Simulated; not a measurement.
Structures of equal composition on the (100) surface of rock-salt TiC: a layer of Ru, one atom over each C; a layer of Ru, one atom over each Ti. The slabs share one bottom face, and each structure is named by its start. These are constructed structures in small cells; real faces may alloy, dewet or reconstruct in larger ones, and not all known structures of the face are among them. Slabs of about 13 Å with all that they carry, Fermi-Dirac smearing of 0.1 eV. Bottom of the slabs: a bare face, its two planes held. Relaxed from the named starts with such symmetry as they have, on meshes of like density; energies extrapolated to zero smearing; no spin-orbit coupling, no U. Spin-polarised runs, if any, are marked in brackets, and their order is one that fits the cell; the others ran without spin.

Host crystal: rock-salt TiC, a metal or without a clear band gap (PBE).

All values below come from PBE (plane waves to 420 eV, PAW).

Rank these by energy per 1x1 cell (lowest first), as PBE gives it.

a layer of Ru, one atom over each C (0.000 eV), a layer of Ru, one atom over each Ti (2.435 eV)
